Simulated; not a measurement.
Adsorption energy and surface dipole of Cl on the 1x1 (111) surface of fcc Ir, one in a 2x1 cell, started at the site 'bridge Ir-Ir (span 2.7 Å)', worked from the runs' numbers; total energies count from the potentials' own zero.

These are PBE (plane waves to 420 eV, PAW) values and carry that method's errors.

Set-up: 9 atoms, 6.6 Å thick at the start under the adsorbate (thin: gaps and levels are the slab's own); mesh 6x12x1; 0.1 eV smearing; dipole correction on; 4 atoms held, the rest relaxed; symmetry of the start imposed; no spin, no spin-orbit, no U, no dispersion correction. The Cl left the bridge as it relaxed and ended on top of one Ir atom (Ir–Cl 2.31 Å), so the energy is that of the top site. In PBE it is, or lies within 0.03 eV of, the lowest of the starts that converged.

| quantity | value |
|---|---|
| slab with the adsorbate | -96559.247 eV |
| clean slab, same cell and mesh | -95478.847 eV |
| reference, ½ Cl2(g) | -1079.444 eV |
| area of the cell | 12.98 Å² |
| change of the step from the bottom to the top vacuum level | 0.228 eV |

### Question
What is the adsorption energy against this reference?

### Answer
E(slab + adsorbate) − E(slab) − E(reference) = -0.96 eV, so in this state the adsorbate is more stable than in the reference, at a coverage of 7.71 a nm².
